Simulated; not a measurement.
Take ZnSe in the zinc blende structure (space group F-43m, No. 216; a = 5.733 Å) as the base. Axes: x, y, z lie along the cube axes.

Calculations: PBE, no spin-orbit coupling.

Strains are applied to the cell and any free atomic positions relax; under biaxial strain the out-of-plane vector relaxes too.

One change was made to it. Results:

| quantity | base | after |
|---|---|---|
| band gap | 1.15 eV | 0.91 eV |
| energy relative to the base (free energy F) | 0 meV/atom | +9.2 meV/atom |
| pressure (mean of the normal stresses, compression positive) | 0.00 GPa | -1.34 GPa |

**Question.** What was done to the base?
A. biaxial strain +3.00 %, plane normal [001], relaxed out of plane
B. biaxial strain −3.00 %, plane normal [001], relaxed out of plane
C. biaxial strain −2.50 %, plane normal [001], relaxed out of plane
D. biaxial strain −1.00 %, plane normal [001], relaxed out of plane
E. biaxial strain +1.00 %, plane normal [001], relaxed out of plane

**Answer.** A, biaxial strain +3.00 %, plane normal [001], relaxed out of plane. For comparison, the band gap in the other runs: biaxial strain −3.00 %, plane normal [001], relaxed out of plane gives 1.16 eV; biaxial strain +1.00 %, plane normal [001], relaxed out of plane gives 1.07 eV; biaxial strain −1.00 %, plane normal [001], relaxed out of plane gives 1.16 eV; biaxial strain −2.50 %, plane normal [001], relaxed out of plane gives 1.16 eV.

No phonon test of stability was made.
